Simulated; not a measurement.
For antifluorite Rb2S, r²SCAN (PAW) gives:

```
Item                                   Value
------------------------------  ------------
equilibrium lattice constant a       7.770 Å
bulk modulus                        17.5 GPa
cohesive energy                 2.70 eV/atom
band gap at the measured cell        2.46 eV
```

### Question
What does HSE06 (plane waves, PAW) give for the same quantities?

### Answer

- lattice constant a: 7.782 Å (rises by 0.2 %)
- bulk modulus: 16.9 GPa (falls by 3.4 %)
- cohesive energy: 2.54 eV/atom (drops by 0.16 eV/atom)
- band gap at the measured cell: 3.03 eV (increases by 0.57 eV)

Changes are worked out from the printed values.

Unless a cell is named, each level is at its own relaxed cell (r²SCAN 39.09, HSE06 39.28 Å³/atom).

Spin–orbit coupling is included only where a level's name says +SOC; with heavier elements it mostly lowers gaps and can invert bands. Density-functional gaps are differences of (generalised) Kohn–Sham levels.

The program's density-functional and Hartree–Fock values are scalar-relativistic unless marked +SOC, with PAW data made under PBE.
